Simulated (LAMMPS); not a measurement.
Melts of Cu (fcc) with 75 % of Cu sites Ni cooled to 300 K at several rates.

All values are model results, not measurements: classical MD, pair style eam, the elements' _u3.eam files (universal-3 set of Foiles, Baskes and Daw); code LAMMPS.

| cooling rate (K/s) | energy above the crystal | state | density | coordination number of Cu by Ni | rough cost |
|---|---|---|---|---|---|
| 1e+12 | 0.013 eV/atom | crystallised | 8.76 g/cm³ (one sample) | 8.8 (counted to 3.06 Å) | 100 core-minutes |
| 1e+13 | 0.042 eV/atom | partly crystallised | 8.58 g/cm³ (one sample) | 9.2 (counted to 3.14 Å) | 11 core-minutes |
| 1e+14 | 0.099 eV/atom | glass | 8.53 g/cm³ (one sample) | 9.2 (counted to 3.22 Å) | 4 core-minutes |

Energies are for structures relaxed to 0 K, against the relaxed fcc solid solution; densities and coordination numbers are averages at 300 K. At 1e+13 K/s these averages are still close to the glass's, while the relaxed structure is nearer the crystal in energy, because the sample went on crystallising after the cooling had ended. That row's density is therefore not that of a finished crystal, and its energy is not that of the sample as first cooled.

Costs are rough and include melting and analysis.

Caution (rows 1e+12; 1e+13): the cell keeps the atom count and shape of the starting crystal, which eases freezing.
